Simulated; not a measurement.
RbCdF$_{3}$ (Pm-3m), the program with PBEsol, rigid bands: band gap 3.05 eV, N_c = 7.16e18 cm⁻³ and N_v = 4.41e20 cm⁻³ at 300 K, conductivity masses of 0.430 mₑ (electrons) and 1.04 mₑ (holes). Take k_BT = 0.02585 eV.

Task: What thermal injection velocity √(2k_BT/πm) limits a ballistic channel?

Result: 8.20e6 cm/s for electrons and 5.28e6 cm/s for holes, a ratio of √(m_h/m_e) = 1.56, for dilute carriers.

Task: Find the intrinsic carrier density and the intrinsic Fermi level.

Result: n_i = √(N_c N_v) exp(−E_g/2k_BT) = 5.62e19 × exp(−58.99) = 1.4e-6 cm⁻³. The level lies (k_BT/2) ln(N_v/N_c) = 53 meV from mid-gap (positive towards the conduction band). Each 0.1 eV added to the gap lowers n_i by a factor of 6.9.

Task: A film of it is 5 nm thick. Estimate the confinement energies in an infinite well.

Result: ħ²π²/(2m t²) = 0.376 eV·nm²/(m/mₑ × t²) gives 35.0 meV for electrons and 14.5 meV for holes, so the gap would widen to about 3.10 eV. Finite barriers and nonparabolic bands lower this, and with several valleys or bands the heaviest mass along the normal sets the lowest level, not this average.

Rigid, parabolic bands with the computed gap; masses take one relaxation time for all states. Spin-orbit coupling is left out; where it splits the top of the valence band, N_v and the p-type Seebeck coefficient come out somewhat high without it.

Computed structure with no diffraction record at hand here (it may be known, metastable or hypothetical): RbCdF3 (Pm-3m).
